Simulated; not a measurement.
**A computed series for ZnInGaO4: response to strain**

Base system: ZnInGaO4 (space group R3m, No. 160), an ordered model cell with Ga and Zn on separate sites; in the real crystal they share one site at random.

```yaml
crystal:
  lattice:
    - [1.65551, 0.95581, 8.58742]
    - [-1.65551, 0.95581, 8.58742]
    - [0.00000, -1.91161, 8.58742]
  atoms:
    - { symbol: In, position: [0.99693, 0.99693, 0.99693] }
    - { symbol: Ga, position: [0.21290, 0.21290, 0.21290] }
    - { symbol: Zn, position: [0.78126, 0.78126, 0.78126] }
    - { symbol: O, position: [0.13652, 0.13652, 0.13652] }
    - { symbol: O, position: [0.87896, 0.87896, 0.87896] }
    - { symbol: O, position: [0.28862, 0.28862, 0.28862] }
    - { symbol: O, position: [0.70480, 0.70480, 0.70480] }
```

Cartesian axes are those of the cell as printed.

Strains are applied to the cell and any free atomic positions relax; under biaxial strain the out-of-plane vector relaxes too.

All numbers come from DFT with r2SCAN, PAW potentials and a 500 eV plane-wave cutoff, without spin-orbit coupling, earlier PAW set.

Notes on the quantities. in-plane stress: mean in-plane stress (compression positive).

| variant | out-of-plane strain | in-plane stress | width of the top valence band | band gap |
|---|---|---|---|---|
| base | – | – | 0.55 eV | 1.77 eV |
| biaxial strain +0.38 %, plane normal [001], relaxed out of plane | -0.36 % | -1.1 GPa | 0.52 eV | 1.77 eV |
| biaxial strain +0.69 %, plane normal [001], relaxed out of plane | -0.66 % | -1.9 GPa | 0.51 eV | 1.77 eV |
| biaxial strain +1.00 %, plane normal [001], relaxed out of plane | -0.96 % | -2.7 GPa | 0.50 eV | 1.76 eV |
| isotropic strain +0.84 % | – | – | 0.51 eV | 1.67 eV |

No phonon test of stability was made.
